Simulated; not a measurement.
Start from LiF in the rock salt structure (space group Fm-3m, No. 225).

```xyz
2
Lattice="0.0000 2.0339 2.0339 2.0339 0.0000 2.0339 2.0339 2.0339 0.0000" Properties=species:S:1:pos:R:3 pbc="T T T"
F      0.0000     0.0000     0.0000
Li     2.0339     2.0339     2.0339
```

Cartesian axes are those of the cell as printed.

Level of theory: PBE, no SOC.

For the base:

Electron mass: 0.86 mₑ (at Γ)
Band gap: 8.83 eV

One thing is altered: tensile biaxial strain of 2.21 % in the plane normal to [001], as in epitaxy on a mismatched substrate; the out-of-plane cell vector and the atoms relax.

Task: Predict the new electron mass and band gap.

Result: The electron mass goes from 0.86 mₑ (at Γ) to 0.85 mₑ (at Γ); the band gap falls by 0.25 eV (8.83 eV → 8.58 eV).

Masses are band curvatures over ±0.01 Å⁻¹ around the edge. Stability against distortions was not tested.
